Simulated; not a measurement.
Start from GeO₂ in the rutile structure (space group P4_2/mnm, No. 136).

```yaml
crystal:
  lattice:
    - [4.41054, 0.00000, 0.00000]
    - [0.00000, 4.41054, 0.00000]
    - [0.00000, 0.00000, 2.87016]
  atoms:
    - { symbol: Ge, position: [0.00000, 0.00000, 0.00000] }
    - { symbol: Ge, position: [0.50000, 0.50000, 0.50000] }
    - { symbol: O, position: [0.30600, 0.30600, 0.00000] }
    - { symbol: O, position: [0.80600, 0.19400, 0.50000] }
    - { symbol: O, position: [0.19400, 0.80600, 0.50000] }
    - { symbol: O, position: [0.69400, 0.69400, 0.00000] }
```

Cartesian axes are those of the cell as printed.

Method: DFT with r2SCAN, PAW potentials and a 500 eV plane-wave cutoff, no spin-orbit coupling.

Strains are applied to the cell and any free atomic positions relax; under biaxial strain the out-of-plane vector relaxes too.

One change was made to it. Results:

The shortest interatomic distance drops by 0.007 Å to 1.870 Å; the band gap remains 2.51 eV; the pressure (mean of the normal stresses, compression positive) goes from zero to 0.13 GPa.

### Question
Name the change that was made.
A. biaxial strain −0.81 %, plane normal [001], relaxed out of plane
B. tensor shear ε_xy = −0.96 %
C. strain tensor (xx, yy, zz, yz, xz, xy) = (−0.46, +0.62, +0.37, +1.58, −1.25, +0.14) %
D. biaxial strain −0.37 %, plane normal [001], relaxed out of plane

### Answer
B, tensor shear ε_xy = −0.96 %. For comparison, the band gap in the other runs: biaxial strain −0.37 %, plane normal [001], relaxed out of plane gives 2.55 eV; biaxial strain −0.81 %, plane normal [001], relaxed out of plane gives 2.61 eV; strain tensor (xx, yy, zz, yz, xz, xy) = (−0.46, +0.62, +0.37, +1.58, −1.25, +0.14) % gives 2.42 eV.

Whether these cells are dynamically stable was not tested.
